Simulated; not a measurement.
Start of a relaxation of (BeTe)17/(MgSe)3 zinc blende (110) superlattice on MgSe (MgSe held in this type, which need not be the stable form):

```xyz
40
Lattice="4.2393 0.0000 0.0000 0.0000 5.9949 0.0000 0.0000 0.0000 38.9217" Properties=species:S:1:pos:R:3 pbc="T T T"
Be     0.0000     0.0000     0.0000
Te     2.1197     1.4987     0.0000
Be     2.1197     2.9975     1.9155
Te     0.0000     4.4962     1.9155
Be     0.0000     0.0000     3.8309
Te     2.1197     1.4987     3.8309
Be     2.1197     2.9975     5.7464
Te     0.0000     4.4962     5.7464
Be     0.0000     0.0000     7.6618
Te     2.1197     1.4987     7.6618
Be     2.1197     2.9975     9.5773
Te     0.0000     4.4962     9.5773
Be     0.0000     0.0000    11.4927
Te     2.1197     1.4987    11.4927
Be     2.1197     2.9975    13.4082
Te     0.0000     4.4962    13.4082
Be     0.0000     0.0000    15.3236
Te     2.1197     1.4987    15.3236
Be     2.1197     2.9975    17.2391
Te     0.0000     4.4962    17.2391
Be     0.0000     0.0000    19.1546
Te     2.1197     1.4987    19.1546
Be     2.1197     2.9975    21.0700
Te     0.0000     4.4962    21.0700
Be     0.0000     0.0000    22.9855
Te     2.1197     1.4987    22.9855
Be     2.1197     2.9975    24.9009
Te     0.0000     4.4962    24.9009
Be     0.0000     0.0000    26.8164
Te     2.1197     1.4987    26.8164
Be     2.1197     2.9975    28.7318
Te     0.0000     4.4962    28.7318
Be     0.0000     0.0000    30.6473
Te     2.1197     1.4987    30.6473
Mg     2.1197     2.9975    32.6648
Se     0.0000     4.4962    32.6648
Mg     0.0000     0.0000    34.7845
Se     2.1197     1.4987    34.7845
Mg     2.1197     2.9975    36.9041
Se     0.0000     4.4962    36.9041
```

Computed with PBE (plane waves to 420 eV, PAW). Scalar-relativistic, without spin–orbit coupling. Its k-point mesh 6×4×1, Fermi–Dirac width 0.01 eV.

Held fixed: cell quantities a, b, angles; free forces relaxed under 0.02 eV/Å.

Task: What does it relax into, and how much energy is released?

Result: The energy falls by 1.086 eV, and the end has space group Pmm2, which the start had and the run cannot lower.

```xyz
40
Lattice="4.2393 0.0000 0.0000 0.0000 5.9949 0.0000 0.0000 0.0000 39.6365" Properties=species:S:1:pos:R:3 pbc="T T T"
Be     0.0000    -0.0148    -0.1178
Te     2.1196     1.3965    -0.0194
Be     2.1196     2.9498     1.8975
Te     0.0000     4.4149     1.8432
Be     0.0000    -0.0449     3.8191
Te     2.1196     1.4245     3.8503
Be     2.1196     2.9526     5.8038
Te     0.0000     4.4236     5.7877
Be     0.0000    -0.0421     7.7533
Te     2.1196     1.4276     7.7628
Be     2.1196     2.9561     9.7217
Te     0.0000     4.4266     9.7174
Be     0.0000    -0.0397    11.6801
Te     2.1196     1.4303    11.6829
Be     2.1196     2.9582    13.6437
Te     0.0000     4.4285    13.6428
Be     0.0000    -0.0388    15.6051
Te     2.1196     1.4313    15.6051
Be     2.1196     2.9582    17.5664
Te     0.0000     4.4285    17.5673
Be     0.0000    -0.0397    19.5300
Te     2.1196     1.4303    19.5272
Be     2.1196     2.9561    21.4884
Te     0.0000     4.4266    21.4927
Be     0.0000    -0.0421    23.4568
Te     2.1196     1.4276    23.4473
Be     2.1196     2.9526    25.4063
Te     0.0000     4.4236    25.4225
Be     0.0000    -0.0449    27.3910
Te     2.1196     1.4245    27.3598
Be     2.1196     2.9498    29.3126
Te     0.0000     4.4149    29.3670
Be     0.0000    -0.0148    31.3279
Te     2.1196     1.3965    31.2295
Mg     2.1196     3.3010    33.2939
Se     0.0000     4.8284    33.2636
Mg     0.0000     0.3408    35.4233
Se     2.1196     1.8360    35.4233
Mg     2.1196     3.3010    37.5527
Se     0.0000     4.8284    37.5829
```
